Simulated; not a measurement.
Cell and atoms of molten Al32O42: The frame is taken from the liquid, at a set temperature of 2600 K (mean kinetic temperature of the stretch 2504 K), run with the CHGNet potential and a short-range wall. O atoms were pushed apart under 1.9 Å during the dynamics, to hinder bonds among them. The volume is set by the preparation, not predicted. It is a model cell: composition and starting density were chosen by hand, and all elements were melted together. Formal charges leave 12 electrons over. Levels lie close to the Fermi energy in this frame, and no moments were tried. The stretch lasted under a few ps.

```yaml
crystal:
  lattice:
    - [9.32325, 0.00000, 0.00000]
    - [0.00000, 9.32325, 0.00000]
    - [0.00000, 0.00000, 9.32325]
  atoms:
    - { symbol: Al, position: [0.98955, 0.31500, 0.31783] }
    - { symbol: Al, position: [0.61453, 0.10904, 0.89839] }
    - { symbol: Al, position: [0.33145, 0.38591, 0.85512] }
    - { symbol: Al, position: [0.77677, 0.97413, 0.10108] }
    - { symbol: Al, position: [0.51296, 0.52042, 0.08296] }
    - { symbol: Al, position: [0.20833, 0.37998, 0.16578] }
    - { symbol: Al, position: [0.56554, 0.51296, 0.71868] }
    - { symbol: Al, position: [0.98594, 0.56077, 0.05406] }
    - { symbol: Al, position: [0.88191, 0.62355, 0.73458] }
    - { symbol: Al, position: [0.29697, 0.07658, 0.99313] }
    - { symbol: Al, position: [0.76675, 0.34951, 0.09622] }
    - { symbol: Al, position: [0.68947, 0.90542, 0.67259] }
    - { symbol: Al, position: [0.75272, 0.23663, 0.68529] }
    - { symbol: Al, position: [0.71921, 0.54192, 0.46332] }
    - { symbol: Al, position: [0.25487, 0.66827, 0.68096] }
    - { symbol: Al, position: [0.70683, 0.69358, 0.94658] }
    - { symbol: Al, position: [0.46323, 0.19907, 0.21556] }
    - { symbol: Al, position: [0.32968, 0.01086, 0.69752] }
    - { symbol: Al, position: [0.00927, 0.85750, 0.91481] }
    - { symbol: Al, position: [0.05062, 0.96661, 0.27263] }
    - { symbol: Al, position: [0.68433, 0.80794, 0.30496] }
    - { symbol: Al, position: [0.40322, 0.63515, 0.34072] }
    - { symbol: Al, position: [0.68958, 0.17789, 0.42262] }
    - { symbol: Al, position: [0.04304, 0.36512, 0.70177] }
    - { symbol: Al, position: [0.99573, 0.19842, 0.95418] }
    - { symbol: Al, position: [0.49282, 0.89884, 0.15306] }
    - { symbol: Al, position: [0.09268, 0.67680, 0.35852] }
    - { symbol: Al, position: [0.17311, 0.19523, 0.55324] }
    - { symbol: Al, position: [0.04312, 0.91495, 0.61861] }
    - { symbol: Al, position: [0.45160, 0.34587, 0.48097] }
    - { symbol: Al, position: [0.26363, 0.72996, 0.02599] }
    - { symbol: Al, position: [0.44042, 0.96317, 0.46195] }
    - { symbol: O, position: [0.81880, 0.95278, 0.31327] }
    - { symbol: O, position: [0.32443, 0.09636, 0.52663] }
    - { symbol: O, position: [0.65007, 0.70163, 0.73099] }
    - { symbol: O, position: [0.35905, 0.03594, 0.19096] }
    - { symbol: O, position: [0.80691, 0.32025, 0.38624] }
    - { symbol: O, position: [0.94885, 0.31387, 0.12058] }
    - { symbol: O, position: [0.56287, 0.33882, 0.64524] }
    - { symbol: O, position: [0.51587, 0.57984, 0.50130] }
    - { symbol: O, position: [0.50762, 0.69236, 0.12585] }
    - { symbol: O, position: [0.64181, 0.20751, 0.11546] }
    - { symbol: O, position: [0.91799, 0.82383, 0.73337] }
    - { symbol: O, position: [0.28426, 0.84819, 0.68447] }
    - { symbol: O, position: [0.17088, 0.26053, 0.30938] }
    - { symbol: O, position: [0.83205, 0.53953, 0.91649] }
    - { symbol: O, position: [0.53911, 0.41279, 0.90111] }
    - { symbol: O, position: [0.66996, 0.51333, 0.18151] }
    - { symbol: O, position: [0.13623, 0.07552, 0.77253] }
    - { symbol: O, position: [0.95935, 0.01772, 0.05652] }
    - { symbol: O, position: [0.21178, 0.76419, 0.20245] }
    - { symbol: O, position: [0.69669, 0.01372, 0.81850] }
    - { symbol: O, position: [0.33136, 0.54597, 0.02187] }
    - { symbol: O, position: [0.39747, 0.42979, 0.24991] }
    - { symbol: O, position: [0.09213, 0.34012, 0.86577] }
    - { symbol: O, position: [0.09449, 0.70760, 0.93856] }
    - { symbol: O, position: [0.39310, 0.57539, 0.76818] }
    - { symbol: O, position: [0.82526, 0.84225, 0.97865] }
    - { symbol: O, position: [0.42707, 0.10889, 0.85998] }
    - { symbol: O, position: [0.25450, 0.63427, 0.46669] }
    - { symbol: O, position: [0.83854, 0.50103, 0.60771] }
    - { symbol: O, position: [0.06542, 0.01317, 0.45964] }
    - { symbol: O, position: [0.72272, 0.74397, 0.48021] }
    - { symbol: O, position: [0.00240, 0.27456, 0.50969] }
    - { symbol: O, position: [0.45267, 0.81413, 0.35065] }
    - { symbol: O, position: [0.09916, 0.57760, 0.70982] }
    - { symbol: O, position: [0.49362, 0.19830, 0.38992] }
    - { symbol: O, position: [0.78716, 0.27649, 0.86445] }
    - { symbol: O, position: [0.21141, 0.23288, 0.04778] }
    - { symbol: O, position: [0.75793, 0.05917, 0.56256] }
    - { symbol: O, position: [0.94636, 0.65200, 0.25840] }
    - { symbol: O, position: [0.32134, 0.88830, 0.96887] }
    - { symbol: O, position: [0.49490, 0.93903, 0.65821] }
    - { symbol: O, position: [0.27699, 0.35679, 0.56642] }
```

The numbers are results of PBE, scalar-relativistic without spin-orbit coupling (plane waves to 420 eV, PAW), not measurements. Sampling: one k-point at (1/4, 1/4, 1/4); Fermi-Dirac width 0.1 eV; no spin polarisation. One k-point is coarse where levels lie close to the Fermi energy, as here: forces can move by some tenths of an eV/Å on a denser mesh.

Problem. What static pressure (without the ions' kinetic part) does the frame have on this sampling and cutoff?

Solution. 7.38 GPa

Problem. Which atoms bear the largest forces, and how large is the r.m.s. force component?

Solution. Al2 (20.11 eV/Å along [-0.52, 0.61, 0.60]), O52 (17.45 eV/Å along [0.61, -0.60, -0.52]), O44 (7.75 eV/Å along [-0.74, -0.66, -0.12]), Al24 (6.83 eV/Å along [-0.23, 0.55, -0.80]), Al30 (6.39 eV/Å along [-0.51, 0.72, 0.47]), Al18 (6.02 eV/Å along [0.26, 0.69, 0.67]), O73 (5.42 eV/Å along [0.73, 0.01, -0.69]), O41 (5.20 eV/Å along [-0.14, 0.97, 0.19]). The r.m.s. component is 2.56 eV/Å.
